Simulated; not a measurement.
Given:

```yaml
crystal:
  lattice:
    - [2.62448, 0.00000, 0.00000]
    - [-1.31224, 2.27287, 0.00000]
    - [0.00000, 0.00000, 4.41340]
  atoms:
    - { symbol: Be, position: [0.33333, 0.66667, 0.00070] }
    - { symbol: Be, position: [0.66667, 0.33333, 0.50070] }
    - { symbol: O, position: [0.33333, 0.66667, 0.37430] }
    - { symbol: O, position: [0.66667, 0.33333, 0.87430] }
```

Method: PBE, rigid bands (plane waves, PAW, scalar-relativistic). Condition of this run: biaxial stress in the c plane of 15 GPa (compression positive) (the target of the relaxation). Cell: cell and atoms relaxed with PBEsol, then loaded as said.

What conductivity effective mass do dilute electrons have at 300 K?

0.74 (x), 0.74 (y), 0.51 (z) mₑ.

Predict the hole conductivity mass (n e² τ/σ) at 300 K, by direction if it differs.

1.73 (x), 1.73 (y), 3.3 (z) mₑ.

And the band gap?

7.98 eV at this level; semilocal functionals usually fall short of the measured gap.

Rigid bands, one relaxation time for all states, no polarons. Spin-orbit coupling is left out. Geometry: cell and atoms relaxed with PBEsol.
